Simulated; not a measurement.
Hexagonal diamond (lonsdaleite, C) under load (space group P6_3/mmc), r2SCAN, rigid bands. Condition of this run: hydrostatic pressure of 66 GPa (compression positive) (the target of the relaxation). Band gap 3.05 eV, N_c = 1.07e19 cm⁻³ and N_v = 1.66e19 cm⁻³ at 300 K, conductivity masses along z (a = (2.40, 0.00, 0.00) Å; b = (-1.20, 2.08, 0.00) Å; c = (0.00, 0.00, 4.00) Å) of 0.254 mₑ (electrons) and 0.604 mₑ (holes). Take k_BT = 0.02585 eV.

Q: What built-in voltage has an abrupt junction with N_A = 1e16 and N_D = 1e18 cm⁻³, all dopants ionised?

A: V_bi = E_g/e − (k_BT/e) ln(N_c N_v/(N_A N_D)) = 3.05 − 0.02585 × 9.78 = 2.80 V, for the computed gap.

Q: A film of it is 3 nm thick, with its normal along the direction named. Estimate the confinement energies in an infinite well.

A: ħ²π²/(2m t²) = 0.376 eV·nm²/(m/mₑ × t²) gives 164 meV for electrons and 69.2 meV for holes, so the gap would widen to about 3.28 eV. Finite barriers and nonparabolic bands lower this, and with several valleys or bands the heaviest mass along the normal sets the lowest level, not this average.

Q: What thermal injection velocity √(2k_BT/πm) limits a ballistic channel along the direction named?

A: 1.07e7 cm/s for electrons and 6.92e6 cm/s for holes, a ratio of √(m_h/m_e) = 1.54, for dilute carriers.

Rigid bands with the computed gap; masses take one relaxation time for all states. Spin-orbit coupling is left out. Geometry: cell and atoms relaxed with PBEsol.
